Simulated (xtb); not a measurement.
xtb 6.7.1, GFN2-xTB: Ru(Cp)2 anion ([Ru+2].c1cc[cH-]c1.c1cc[cH-]c1), charge -1, multiplicity 2, 21 atoms. The geometry is a generated start, not checked to be a minimum at this level.

```
Property                   Value
-----------------  -------------
run flags                 --grad
method                  GFN2-xTB
--acc                1 (default)
--etemp (K)        300 (default)
basis functions               60
valence electrons             59
```

```xyz
21

Ru    -0.0012    -0.0006     0.0028
C     -0.4614    -2.1511     0.3148
C      0.8039    -1.8656     0.8995
C      1.6808    -1.4413    -0.1381
C      0.9576    -1.4651    -1.3635
C     -0.3669    -1.9033    -1.0832
H     -1.2996    -2.6153     0.8176
H      1.0896    -2.0781     1.9214
H      2.7450    -1.2726    -0.0345
H      1.3830    -1.3160    -2.3477
H     -1.1224    -2.1485    -1.8183
C     -1.6293     1.5024    -0.1422
C     -0.5261     1.9482    -0.9225
C      0.5814     2.1403    -0.0503
C      0.1635     1.8133     1.2700
C     -1.2032     1.4195     1.2130
H     -2.6475     1.3949    -0.4910
H     -0.5651     2.2300    -1.9667
H      1.5257     2.5957    -0.3179
H      0.7372     1.9804     2.1722
H     -1.8448     1.2330     2.0644
```

Charge -1 and multiplicity 2 are set for this test and not shown to be the ground state. GFN-xTB has no spin term: --uhf 1 sets the occupations alone.

One run each on 1 thread. Values of broydamp tried: 0.02, 0.05, 0.1, 0.2, 0.4 (default), 0.6, 0.8, 1.

Q: How does the count of SCC iterations change with broydamp, and where is it least?

A: Fewest SCC iterations, within one of each other: 0.2 with 13, 0.4 (default) with 14. The count rises to 35 at 0.02. All converge to one solution.

```json
[
 {"broydamp": "0.02", "SCC iterations": "35", "end": "same solution"},
 {"broydamp": "0.05", "SCC iterations": "31", "end": "same solution"},
 {"broydamp": "0.1", "SCC iterations": "20", "end": "same solution"},
 {"broydamp": "0.2", "SCC iterations": "13", "end": "same solution"},
 {"broydamp": "0.4 (default)", "SCC iterations": "14", "end": "same solution"},
 {"broydamp": "0.6", "SCC iterations": "15", "end": "same solution"},
 {"broydamp": "0.8", "SCC iterations": "17", "end": "same solution"},
 {"broydamp": "1", "SCC iterations": "16", "end": "same solution"}
]
```
